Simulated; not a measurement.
## LaOF under a change: holes 3.0×10^21 cm⁻³

Consider LaOF (space group R-3m, No. 166; a = 4.0132 Å, c = 20.0677 Å (hexagonal axes)).

It is then changed as follows: 0.280 holes added to each cell, a density of 3.0×10^21 cm⁻³, with a uniform compensating background at fixed cell and a 300 K Fermi–Dirac width.

Calculations: unnamed code, PBEsol, PAW, cutoff 420 eV, no spin-orbit coupling. k-mesh 14×14×14 (Γ-centred); smearing 0.0259 eV (Fermi–Dirac).

| quantity | base | changed | shift |
|---|---|---|---|
| gap between the host's bands | 4.22 eV | 4.50 eV | +0.28 eV |
| gap character | direct at H₀–L (14 % along) | direct at H₀–L (14 % along) | – |
| largest internal atomic displacement | – | 0.023 Å | – |
| Fermi level relative to the doped band's edge (positive inside the band; to 0.05 eV) | – | +0.15 eV | – |

Final structure:

```
LaOF
1.0
    2.00661     1.15851     6.68924
   -2.00661     1.15851     6.68924
    0.00000    -2.31703     6.68924
La O F
2 2 2
Direct
  0.74290   0.74290   0.74290
  0.25710   0.25710   0.25710
  0.62373   0.62373   0.62373
  0.37627   0.37627   0.37627
  0.87154   0.87154   0.87154
  0.12846   0.12846   0.12846
```
Cell charge +0.279906.

Carriers are added with a uniform compensating background; total energy and stress of such cells depend on the potential's zero and are not compared; many-body gap narrowing is missing at this level. Semilocal Kohn–Sham gaps tend to fall short of experiment. Whether these cells are dynamically stable was not tested.
